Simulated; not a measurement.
Starting geometry of a relaxation of a model of hydrogenated amorphous carbon (C$_{120}$H$_{16}$), as a machine-learned potential (CHGNet) left it. It is a model cell: composition and starting density were chosen by hand, and all elements were melted together.

```
CELL_PARAMETERS angstrom
     10.85335     0.00000     0.00000
      0.00000    10.85335     0.00000
      0.00000     0.00000    10.85335
ATOMIC_POSITIONS crystal
  C  0.09109 0.68206 0.61279
  C  0.51401 0.15556 0.03928
  C  0.20462 0.21270 0.61160
  C  0.44596 0.10148 0.61540
  C  0.57584 0.55145 0.84242
  C  0.72065 0.70324 0.21078
  C  0.79334 0.24527 0.78348
  C  0.79794 0.10128 0.47131
  C  0.52852 0.86388 0.37378
  C  0.60892 0.71550 0.55213
  C  0.06941 0.55020 0.05999
  C  0.99001 0.23949 0.70204
  C  0.94978 0.71744 0.43541
  C  0.89980 0.32143 0.75352
  C  0.53824 0.74373 0.44037
  C  0.05151 0.64715 0.49551
  C  0.17745 0.27735 0.05712
  C  0.56731 0.88405 0.25497
  C  0.63245 0.54040 0.96365
  C  0.94770 0.94768 0.36113
  C  0.06357 0.98786 0.17547
  C  0.09732 0.28902 0.65338
  C  0.36182 0.05765 0.90622
  C  0.79700 0.63854 0.11305
  C  0.44770 0.57787 0.61576
  C  0.14720 0.81449 0.32850
  C  0.39393 0.66600 0.28371
  C  0.13606 0.20535 0.26606
  C  0.37800 0.59401 0.50211
  C  0.60850 0.39810 0.15618
  C  0.85773 0.98372 0.44351
  C  0.44510 0.95963 0.42880
  C  0.80741 0.91635 0.01763
  C  0.02143 0.37827 0.19691
  C  0.92419 0.44530 0.77031
  C  0.17192 0.97530 0.87721
  C  0.97357 0.05430 0.96757
  C  0.99572 0.99718 0.73254
  C  0.06849 0.73807 0.92167
  C  0.48054 0.38659 0.19490
  C  0.28401 0.52727 0.14513
  C  0.00114 0.84783 0.92612
  C  0.79544 0.20100 0.38740
  C  0.57012 0.66594 0.78286
  C  0.25649 0.83654 0.54373
  C  0.15473 0.61049 0.42500
  C  0.39011 0.45634 0.15208
  C  0.85810 0.51607 0.15259
  C  0.25113 0.89139 0.82327
  C  0.90200 0.70485 0.05021
  C  0.51769 0.44736 0.78440
  C  0.62794 0.09235 0.02169
  C  0.68411 0.26925 0.33684
  C  0.48221 0.22086 0.81746
  C  0.25450 0.54557 0.49808
  C  0.89901 0.82845 0.00291
  C  0.02001 0.83556 0.39465
  C  0.74455 0.95039 0.61701
  C  0.37973 0.17442 0.23693
  C  0.32784 0.94707 0.37040
  C  0.45915 0.10451 0.15673
  C  0.70124 0.36340 0.24096
  C  0.60833 0.97865 0.07558
  C  0.54065 0.66141 0.65294
  C  0.73426 0.70793 0.54575
  C  0.25423 0.13227 0.26383
  C  0.73495 0.24158 0.89957
  C  0.48505 0.01255 0.54128
  C  0.06989 0.62188 0.72366
  C  0.83853 0.03670 0.97875
  C  0.63602 0.42229 0.02336
  C  0.83839 0.76230 0.50907
  C  0.99824 0.03115 0.27698
  C  0.06099 0.07142 0.06005
  C  0.38074 0.93166 0.85301
  C  0.80854 0.13742 0.70892
  C  0.43539 0.66989 0.40940
  C  0.18159 0.67578 0.31653
  C  0.52948 0.98632 0.17454
  C  0.28048 0.62845 0.24182
  C  0.33060 0.39267 0.64510
  C  0.01420 0.65458 0.01016
  C  0.10971 0.41673 0.64355
  C  0.01898 0.15658 0.31129
  C  0.42187 0.19265 0.69651
  C  0.66527 0.81136 0.18879
  C  0.23592 0.07501 0.93213
  C  0.45370 0.15162 0.92319
  C  0.64900 0.76048 0.97593
  C  0.45269 0.28593 0.29277
  C  0.75686 0.08087 0.60332
  C  0.43211 0.46921 0.68542
  C  0.98496 0.48507 0.12923
  C  0.56387 0.24411 0.36270
  C  0.12367 0.29909 0.17986
  C  0.25676 0.00534 0.27942
  C  0.22771 0.45801 0.58967
  C  0.93791 0.11699 0.70347
  C  0.81592 0.42010 0.23102
  C  0.81530 0.89312 0.52684
  C  0.24946 0.85505 0.41858
  C  0.18603 0.77357 0.63011
  C  0.19484 0.49712 0.05414
  C  0.16866 0.91263 0.21908
  C  0.20536 0.78660 0.75806
  C  0.57070 0.77451 0.86634
  C  0.21050 0.38212 0.99486
  C  0.91309 0.23375 0.33210
  C  0.64041 0.33085 0.93049
  C  0.68444 0.86918 0.06064
  C  0.16741 0.14905 0.01582
  C  0.03065 0.49506 0.71646
  C  0.73851 0.12667 0.96488
  C  0.12767 0.69850 0.81697
  C  0.54425 0.33276 0.83979
  C  0.32105 0.26732 0.65985
  C  0.48367 0.86493 0.85324
  C  0.69140 0.64588 0.01239
  C  0.91999 0.34591 0.27035
  C  0.03451 0.97012 0.87243
  H  0.07774 0.98380 0.67600
  H  0.05266 0.86409 0.48808
  H  0.57656 0.97477 0.56448
  H  0.54551 0.18264 0.44000
  H  0.20958 0.21615 0.50983
  H  0.33301 0.88084 0.59228
  H  0.71308 0.90674 0.70223
  H  0.93316 0.92156 0.71068
  H  0.38967 0.32965 0.35816
  H  0.69994 0.64648 0.29105
  H  0.19415 0.11581 0.63624
  H  0.21832 0.86543 0.14513
  H  0.46575 0.67867 0.21422
  H  0.25419 0.37308 0.90525
  H  0.91578 0.66899 0.35409
  H  0.86167 0.50545 0.82060
```

Calculation: PBE, scalar-relativistic without spin-orbit coupling (plane waves to 420 eV, PAW). Sampling: one k-point at (1/4, 1/4, 1/4); Fermi-Dirac width 0.05 eV; no spin polarisation. One k-point is coarse where levels lie close to the Fermi energy, as here: forces can move by some tenths of an eV/Å on a denser mesh. The cell may change its shape at fixed volume.

Bonds are counted up to C-C 1.80 Å, C-H 1.30 Å, H-H 0.90 Å.

Task: What does the relaxation do?

Result: The energy falls by 50 meV/atom in 25 steps, and the largest force component goes from 2.53 to 0.024 eV/Å. The run converged. Stress components of up to 1.5 GPa stay. Mean coordination at one set of cut-offs (metal atoms count anions alone where O, N, F or Cl are present): C 3.05 to 3.10, H 1.00 to 1.00. A later run seeded with moments kept them and lay lower, so this end isn't the lowest state found.

Task: Which 12 atoms move most, and how (Å, apart from the cell's own change and a common shift)?

Result: 
```csv
atom,dx,dy,dz
C63,-0.38,-0.42,-0.74
C52,-0.30,-0.30,-0.70
C109,-0.53,-0.38,0.37
H123,0.14,0.47,-0.50
C117,0.21,0.08,0.45
H128,0.23,0.29,-0.26
H127,0.23,0.18,0.33
C79,-0.12,-0.08,-0.41
C113,-0.15,-0.22,-0.33
C76,0.17,0.22,0.31
C58,0.17,0.17,0.32
C88,0.21,-0.28,-0.18
```
